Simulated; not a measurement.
Response to strain in MgB2

The parent structure is MgB₂ (space group P6/mmm, No. 191; a = 3.075 Å, c = 3.525 Å; relaxed with 0.1 eV smearing). Axes: x lies along a and z along c of the hexagonal cell.

Strains are applied to the cell and any free atomic positions relax.

Calculations: PBE, scalar-relativistic without spin-orbit coupling.

Notes on the quantities. energy relative to the base: free energy F; pressure: mean of the normal stresses, compression positive.

| case | energy relative to the base | volume per atom | pressure |
|---|---|---|---|
| base | 0 meV/atom | 9.62 Å³ | 0.0 GPa |
| uniaxial strain ε_zz = −2.50 % | +5.1 meV/atom | 9.38 Å³ | 3.0 GPa |
| uniaxial strain ε_zz = −2.00 % | +3.2 meV/atom | 9.43 Å³ | 2.4 GPa |
| uniaxial strain ε_zz = −1.00 % | +0.8 meV/atom | 9.53 Å³ | 1.1 GPa |
| uniaxial strain ε_zz = +0.50 % | +0.2 meV/atom | 9.67 Å³ | -0.5 GPa |
| uniaxial strain ε_zz = +1.00 % | +0.8 meV/atom | 9.72 Å³ | -1.1 GPa |
| uniaxial strain ε_zz = +1.50 % | +1.8 meV/atom | 9.77 Å³ | -1.6 GPa |
| uniaxial strain ε_zz = +2.00 % | +3.1 meV/atom | 9.82 Å³ | -2.1 GPa |
| uniaxial strain ε_zz = +2.50 % | +4.9 meV/atom | 9.86 Å³ | -2.6 GPa |
| uniaxial strain ε_zz = +3.00 % | +7.0 meV/atom | 9.91 Å³ | -3.0 GPa |

Stability against distortions was not tested. All final runs are without spin polarisation.
